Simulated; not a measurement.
Starting structure for a constructed model of the (0001) surface of hcp Ru, (√3x√3)R30° layer of C, one a cell, in the other hollow (bottom of the slab: a bare face, its two planes held).

```yaml
crystal:
  lattice:
    - [4.08210, 2.35680, 0.00000]
    - [-4.08210, 2.35680, 0.00000]
    - [0.00000, 0.00000, 28.50000]
  atoms:
    - { symbol: Ru, position: [0.33333, 0.00000, 0.28129] }
    - { symbol: Ru, position: [0.66667, 0.66667, 0.28129] }
    - { symbol: Ru, position: [0.00000, 0.33333, 0.28129] }
    - { symbol: Ru, position: [0.33333, 0.33333, 0.35660] }
    - { symbol: Ru, position: [0.66667, 0.00000, 0.35660] }
    - { symbol: Ru, position: [0.00000, 0.66667, 0.35660] }
    - { symbol: Ru, position: [0.33333, 0.00000, 0.43192] }
    - { symbol: Ru, position: [0.66667, 0.66667, 0.43192] }
    - { symbol: Ru, position: [0.00000, 0.33333, 0.43192] }
    - { symbol: Ru, position: [0.33333, 0.33333, 0.50724] }
    - { symbol: Ru, position: [0.66667, 0.00000, 0.50724] }
    - { symbol: Ru, position: [0.00000, 0.66667, 0.50724] }
    - { symbol: Ru, position: [0.33333, 0.00000, 0.58255] }
    - { symbol: Ru, position: [0.66667, 0.66667, 0.58255] }
    - { symbol: Ru, position: [0.00000, 0.33333, 0.58255] }
    - { symbol: Ru, position: [0.33333, 0.33333, 0.65787] }
    - { symbol: Ru, position: [0.66667, 0.00000, 0.65787] }
    - { symbol: Ru, position: [0.00000, 0.66667, 0.65787] }
    - { symbol: C, position: [0.33333, 0.66667, 0.71871] }
```

Level of theory: PBE (plane waves to 420 eV, PAW).

Set-up: 19 atoms, 12.5 Å thick at the start; mesh 9x9x1; 0.1 eV smearing; dipole correction on; 6 atoms held, the rest relaxed; held to the start's symmetry, so lower structures may exist; no spin, no spin-orbit, no U. Held atoms (counted from 1): 1, 2, 3, 4, 5, 6.

Which atoms move most when this structure relaxes, how far, and what energy is gained?

the energy falls by 1.93 eV. In PBE it lies 0.23 eV a 1x1 cell over the lowest computed structure of the same composition ((√3x√3)R30° layer of C, one a cell, on the site that continues the host's stacking). Moves over a fifth of the largest (Å, atoms counted from 1):

```tsv
atom	Δx	Δy	Δz
C19	0.00	0.00	-0.62
```

Path of the relaxation:

```
step  E − E_final (eV)  largest force component (eV/Å)
----  ----------------  ------------------------------
1                1.929                           4.578
2                0.799                           3.837
3                0.344                           2.674
4                0.099                           1.341
5                0.002                           0.161
6                0.000                           0.020
7                0.000                           0.002
```
